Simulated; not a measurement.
**Ni on the Si site + 1 H in silicon**

Method: PBE, PAW (plane waves to 420 eV). Cell: 64 sites, 2×2×2; final energies on a 2×2×2 shifted mesh. Sites at the start: the Si site; H antibonding at the neighbour. Finite-size correction: monopole term and site-potential alignment. Dielectric constants: PBE linear response of the host. Host gap at this level: 0.61 eV. Finite-size and sampling errors can reach tenths of an eV here. Levels are measured in PBE's own, too narrow, gap. Spin–orbit coupling is left out, and no Hubbard U is applied to the open shells. Each state is the lowest found from its start.

Formation energies E_f are given with the Fermi level at the valence-band maximum. Chemical conditions: impurity bounded by its compound with the host (Δμ(Si) = 0.00 eV, Δμ(H) = 0.00 eV, Δμ(Ni) = -1.06 eV, bounded by fluorite-type NiSi2; H taken from its element, since no compound that bounds it was computed at this level; only phases computed here count, gases as isolated molecules at 0 K). Reference phases: H: H2 molecule in a box, Ni: fcc Ni, ferromagnetic, Si: silicon.

```csv
charge,moment (μB),point group,largest move off a lattice site (Å),image correction with alignment (eV),"E_f, impurity bounded by its compound with the host (eV)",above the lowest spin state (eV)
+1†,not spin-polarised,–,0.27,0.11,–,0.00
+1†,0.0,–,0.27,0.11,–,0.00
0†,fractional,–,0.29,0.00,3.27,0.00
0†,fractional,–,0.29,0.00,3.27,0.00
−1†,fractional,–,0.25,0.11,–,0.00
−1,not spin-polarised,Cs,0.25,0.11,3.70,0.01
```

† Not settled in this cell, so no level is given: charge +1: level within 0.1 eV of a band edge or past it; charge 0: fractional moment, a level filled in part; charge −1: fractional moment, a level filled in part.

Point groups are those of the whole cell at tolerances of 0.03 and 0.1 Å ("near" where only the looser one holds); none is given for unsettled states.

Starting moments that weren't kept: charge +1 began with 4 μB and ended with 0.0; charge 0 began with 3 μB and ended with 0.5; charge 0 began with 1 μB and ended with 0.5; charge −1 began with 2 μB and ended with 0.5.

Not the lowest form: the same atoms on another site or from another start ended lower, by 0.92 eV at charge +1; by 0.91 eV at charge 0; by 0.95 eV at charge −1. The formation energies above are those of this configuration alone.

Flagged in the runs: a doubtful potential alignment, a strain field that reaches the edge of the cell.
